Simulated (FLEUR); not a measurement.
Input and output of a self-consistent single point for PbF2 (Fm-3m, 3 atoms in the cell) (FLEUR).

Computed with PBE, all-electron FLAPW (FLEUR), scalar-relativistic valence with spin-orbit coupling in second variation in FLEUR.

```xyz
3
Lattice="0.0000 2.9192 2.9192 2.9192 0.0000 2.9192 2.9192 2.9192 0.0000" Properties=species:S:1:pos:R:3 pbc="T T T"
Pb     0.0000     0.0000     0.0000
F      4.3788     4.3788     4.3788
F      1.4596     1.4596     1.4596
```

Reference input (self-consistent single point, DFT, PBE, all-electron FLAPW (FLEUR), scalar-relativistic valence): Kmax = 3.8 1/bohr; GmaxXC = 15.2 1/bohr; xcFunctional = pbe; jspins = 1; l_soc = F; mode = hist; fermiSmearingEnergy = 0.0001 Htr; mesh (inpgen div1-3) = 10 10 10; inpgen gamma flag = true; Gmax = 15.2 1/bohr; numbands = 0; maxIterBroyd = 15. This run's input differs from it in these lines:

```diff
@@ -16,2 +16,3 @@
 &kpt div1=10 div2=10 div3=10 gamma=t /
+&soc 0.0 0.0 /
 &end /
@@ -29,5 +30,5 @@
       <magnetism jspins="1"/>
-      <soc l_soc="F" theta="0.0" phi="0.0" spav="F"/>
+      <soc l_soc="T" theta="0.0" phi="0.0" spav="F"/>
       <expertModes spex="0" secvar="F"/>
-      <geometryOptimization l_f="T" forcealpha="1.0" forcemix="BFGS" epsdisp="0.00001" epsforce="0.00001"/>
+      <geometryOptimization l_f="F" forcealpha="1.0" forcemix="BFGS" epsdisp="0.00001" epsforce="0.00001"/>
       <ldaU l_linMix="F" mixParam="0.05" spinf="1.0"/>
```

Output, abridged:

```
 Iteration:     1   Distance:      15.47748075 me/bohr^3
 Iteration:     2   Distance:      13.24625670 me/bohr^3
 Iteration:     3   Distance:       5.57281145 me/bohr^3
 Iteration:     4   Distance:       7.21255486 me/bohr^3
 Iteration:     5   Distance:       2.77338889 me/bohr^3
   [... 6 lines left out ...]
 Iteration:    12   Distance:       0.00257471 me/bohr^3
 Iteration:    13   Distance:       0.00070484 me/bohr^3
 Iteration:    14   Distance:       0.00013162 me/bohr^3
 Iteration:    15   Distance:       0.00000506 me/bohr^3
 Run finished successfully
 Stop message:
   all done

[file out, last iteration]
             iter=     15
[...]
          total density-effective poten   -3.7614581757E+04
          total charge density-energy d   -4.1115892888E+02
 Updated energy parameters for spin:           1
[...]
 fermi energy and band-weighting factors:
   [... 8 lines left out ...]

[...]
FERMIE:
          first approx. to ef    (T=0)  :   0.117064 htr   (energy of the highest occ. eigenvalue)
          number of occ. states  (T=0)  :       4032
          first approx. to seigv (T=0)  : -13.184776 htr
          sum of weights of occ. states :  28.000000
          sum of semicore charge        :   0.000000 e
FERHIS:  Fermi-Energy by histogram:
          bandgap                     :   0.159483 htr
   [... lines left out ...]
          charge neutrality (T=0)     :   0.000000    (zero if the highest occ. eigenvalue is "entirely" occupied)
 Direct bandgap for spin            1 :   0.16358366945976816       Htr
 ---->    free energy=                    -21128.5218153053 htr
   [... lines left out ...]
 TOTAL FORCE FOR ATOM TYPE=  2  X= -2.758   Y= -2.758   Z= -2.758
                       FX_TOT= 0.000000 FY_TOT= 0.000000 FZ_TOT= 0.000000
No new postions, force convergence required= 0.00001; max force distance= 0.00000
---->    distance of charge densities for spin  1                 it=   15:     0.000005 me/bohr**3
GENERALIZED ANDERSON MIXING: alpha=   0.05000 History-length=0
     ******* it= 15  is completed********
```

The run converged in 15 iterations. Against the reference run the gap on the mesh goes from 4.562 to 4.340 eV.

The starting cell comes from a database of computed structures (which also holds hypothetical and non-ambient phases and stackings), without a prior relaxation at this level. Its lattice was rescaled by a random factor within 2.5 % of one. Values depend on the basis (sphere radii, cutoffs, local orbitals), which need not be converged.

These are the values that this program gave, and no reference: the basis lacks p1/2 orbitals, which heavy p elements need under spin-orbit coupling.

Cost on one core of a shared machine: roughly 3 min.
